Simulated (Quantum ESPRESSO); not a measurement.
Input and output of a self-consistent single point for a (111) slab of Yb (cut from a parent of space group no. 225; 2 atoms in the cell) (Quantum ESPRESSO).

Level of theory: PBE, SSSP 1.1.2 efficiency (PBE) pseudopotentials (plane waves; Quantum ESPRESSO).

The change in words: vacuum of 8 angstrom (first run: 14 Å). Reference geometry:
```
Yb
1.0
    3.89432     0.00000     0.00000
   -1.94716     3.37258     0.00000
    0.00000     0.00000    17.17969
Yb
2
Direct
  0.00000   0.00000   0.40746
  0.66667   0.33333   0.59254
```

Reference input (self-consistent single point, DFT, PBE, plane waves, SSSP 1.1.2 efficiency (PBE) pseudopotentials): ecutwfc = 50 Ry; ecutrho = 400 Ry; occupations = smearing; smearing = fd; degauss = 0.0073499 Ry; potentials = {Yb: Yb.GGA-PBE-paw-v1.0.UPF}; K_POINTS = automatic 5 5 1 0 0 0; conv_thr = 1e-09 Ry; mixing_beta = 0.4. This run's input differs from it in these lines:

```diff
@@ -11,3 +11,3 @@
  celldm(1) = 7.3591981866
- celldm(3) = 4.411474179968
+ celldm(3) = 2.870767190073
  nat = 2
@@ -27,4 +27,4 @@
 ATOMIC_POSITIONS {crystal}
-Yb    0.0000000000    0.0000000000    0.4074580000
-Yb    0.6666666667    0.3333333333    0.5925420000
+Yb    0.0000000000    0.0000000000    0.3577920000
+Yb    0.6666666667    0.3333333333    0.6422080000
 K_POINTS {automatic}
```

Output (repeated stretches shortened):

```
     Self-consistent Calculation

     iteration #  1     ecut=    50.00 Ry     beta= 0.40

     total energy              =   -2021.60667770 Ry
     estimated scf accuracy    <       0.82798785 Ry

     iteration #  2     ecut=    50.00 Ry     beta= 0.40

     total energy              =   -2018.79039977 Ry
     estimated scf accuracy    <      23.17400069 Ry

     iteration #  3     ecut=    50.00 Ry     beta= 0.40

     total energy              =   -2022.28327649 Ry
     estimated scf accuracy    <       0.42179986 Ry

   [... 34 blocks of this kind left out ...]

     iteration # 38     ecut=    50.00 Ry     beta= 0.40

     total energy              =   -2022.14375373 Ry
     estimated scf accuracy    <          2.7E-09 Ry

     iteration # 39     ecut=    50.00 Ry     beta= 0.40
     End of self-consistent calculation

     the Fermi energy is     4.3326 ev

!    total energy              =   -2022.14375374 Ry
     estimated scf accuracy    <          2.7E-10 Ry
     smearing contrib. (-TS)   =      -0.01433611 Ry
     internal energy E=F+TS    =   -2022.12941763 Ry

     convergence has been achieved in  39 iterations

     Forces acting on atoms (cartesian axes, Ry/au):

     atom    1 type  1   force =     0.00000000   -0.00000000    0.01386954
     atom    2 type  1   force =    -0.00000000   -0.00000000   -0.01386954

     Total force =     0.019614     Total SCF correction =     0.000205

          total   stress  (Ry/bohr**3)                   (kbar)     P=      -13.49
  -0.00009489   0.00000000  -0.00000000          -13.96        0.00       -0.00
   0.00000000  -0.00009489  -0.00000000            0.00      -13.96       -0.00
  -0.00000000  -0.00000000  -0.00008541           -0.00       -0.00      -12.56

   JOB DONE.
```

The run converged in 39 iterations. Against the reference run the free energy hardly moves (within 1 meV/atom) and the largest force goes from 0.381 to 0.357 eV/Å.

The starting cell has typed, rounded lattice constants, without a prior relaxation at this level. The slab is cut from that crystal, and its faces are unrelaxed. Its lattice was rescaled by up to half a per cent. Spin polarisation is off.

Cost on one core of a shared machine: roughly 7 min.
